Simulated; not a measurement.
Start of a relaxation of fcc Au (0 0 1) on rock-salt PbS (0 0 1) (film strained to the substrate, started from cuts of the bulks and a machine-learned relaxation; slabs Pb6S6 and Au12, which can lie off the formulas), prepared with a machine-learned potential:…

```
CELL_PARAMETERS angstrom
      4.24864     0.00000    -0.00118
      0.00000     4.24864    -0.00418
      1.40774    -1.44650    30.35667
ATOMIC_POSITIONS crystal
  Pb 0.95282 0.04679 0.14163
  Pb 0.48851 0.50556 0.04112
  Pb 0.88630 0.11370 0.34124
  Pb 0.41970 0.58028 0.24093
  Pb 0.82484 0.18059 0.54071
  Pb 0.35428 0.64618 0.43834
  S  0.45567 0.54219 0.13856
  S  0.99962 0.98674 0.03861
  S  0.38863 0.61162 0.33482
  S  0.92092 0.07895 0.23768
  S  0.33996 0.67636 0.52863
  S  0.85776 0.14515 0.43549
  Au 0.68294 0.22969 0.68876
  Au 0.18108 0.72961 0.68851
  Au 0.20441 0.20787 0.62493
  Au 0.69964 0.70761 0.62428
  Au 0.64205 0.27524 0.82260
  Au 0.14212 0.77539 0.82216
  Au 0.16389 0.25198 0.75573
  Au 0.66369 0.75201 0.75578
  Au 0.59552 0.32305 0.95133
  Au 0.08968 0.84170 0.95889
  Au 0.11792 0.30117 0.88903
  Au 0.61846 0.80017 0.88905
```

Level of theory: PBE (plane waves to 420 eV, PAW). Scalar-relativistic, without spin–orbit coupling; the runs are not spin-polarised. Its k-point mesh 7×7×1, Fermi–Dirac width 0.05 eV.

Held fixed: cell quantities a, b, gamma; free forces relaxed under 0.04 eV/Å.

Q: What does it relax into, and how much energy is released?

A: The energy falls by 0.373 eV, and the end has space group P1.

```
CELL_PARAMETERS angstrom
      4.24751    -0.00064    -0.09795
     -0.00056     4.24832    -0.05215
      0.71617    -1.78919    30.46020
ATOMIC_POSITIONS crystal
  Pb 0.01928 0.98333 0.14098
  Pb 0.51116 0.43184 0.04265
  Pb 0.01865 0.08158 0.33816
  Pb 0.51835 0.53112 0.23880
  Pb 0.01032 0.18207 0.53471
  Pb 0.51832 0.62916 0.43629
  S  0.52174 0.47959 0.14232
  S  0.02864 0.93161 0.04163
  S  0.52228 0.57738 0.33946
  S  0.02196 0.03348 0.23837
  S  0.53017 0.67666 0.53625
  S  0.02207 0.13116 0.43528
  Au 0.53775 0.25338 0.68971
  Au 0.03724 0.75354 0.69015
  Au 0.03713 0.22175 0.62767
  Au 0.53530 0.71835 0.62023
  Au 0.53847 0.31978 0.82110
  Au 0.03782 0.81993 0.82192
  Au 0.03851 0.28665 0.75613
  Au 0.53797 0.78651 0.75533
  Au 0.53725 0.38494 0.94975
  Au 0.03544 0.88917 0.95722
  Au 0.03767 0.35351 0.88758
  Au 0.53690 0.85311 0.88713
```
